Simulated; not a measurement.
For LaCl3 (P6₃/m, No. 176; structure not from a measured cell), PBEsol (plane waves, PAW) gives:

```
Item                                    Result
------------------------------  --------------
equilibrium lattice constant a         7.437 Å
lattice parameter c                    4.315 Å
enthalpy of formation           -2.512 eV/atom
```

### Question
What does r²SCAN+rVV10 (plane waves, PAW) give for the same quantities?

### Answer

- lattice constant a: 7.462 Å (goes up by 0.3 %)
- lattice parameter c: 4.369 Å (increases by 1.3 %)
- formation enthalpy: -2.870 eV/atom (moves by -0.358 eV/atom)

Changes are worked out from the printed values.

Unless a cell is named, each level is at its own relaxed cell (PBEsol 25.84, r²SCAN+rVV10 26.34 Å³/atom).

Caveats: the relaxation could not lower the start's symmetry, so the cell can be a saddle point above a distorted one (PBEsol, r²SCAN+rVV10). The program's density-functional and Hartree–Fock values are scalar-relativistic unless marked +SOC, with PAW data made under PBE.
